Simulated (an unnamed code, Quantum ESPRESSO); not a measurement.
**One structure in several programs: Hf2HC (R-3m, 4 atoms in the cell)**

Self-consistent single point.

```xyz
4
Lattice="1.6797 0.9698 5.2856 -1.6797 0.9698 5.2856 0.0000 -1.9396 5.2856" Properties=species:S:1:pos:R:3 pbc="T T T"
Hf     0.0000     0.0000    11.9790
Hf     0.0000     0.0000     3.8778
H      0.0000     0.0000     0.0000
C      0.0000     0.0000     7.9284
```

Shared settings, as the unnamed code writes them: kpoints.mp_grid.grid = 11 11 11; scf.occupations.method = gaussian; scf.occupations.width = 0.272 eV. Potentials and cutoffs stand in the table.

```csv
code,model,pressure (GPa),largest force (eV/Å),cutoff
unnamed code,"LDA (PW92), PAW files made with PBE",-17.14,0.727,420 eV
Quantum ESPRESSO,"LDA (PZ), GBRV 1.5 ultrasoft (LDA) pseudopotentials",-17.45,0.725,40 Ry
```

On the unnamed code's run: spin-orbit coupling is off.

The spread over the programs that give each value: pressure within 0.31 GPa; largest force within 0.002 eV/Å.

The unnamed code's pressure is given at a fixed set of plane waves, as the other plane-wave codes print theirs; with its correction for the finite basis it is -17.01 GPa. The same LDA comes in different parametrisations, which differ slightly.

The starting cell comes from a database of computed structures (which also holds hypothetical and non-ambient phases and stackings), without a prior relaxation at this level. Its lattice was rescaled by a random factor within 2.5 % of one.

Left out of this page: Elk (not drawn, or without a comparable value).

Keys are those of the unnamed code.
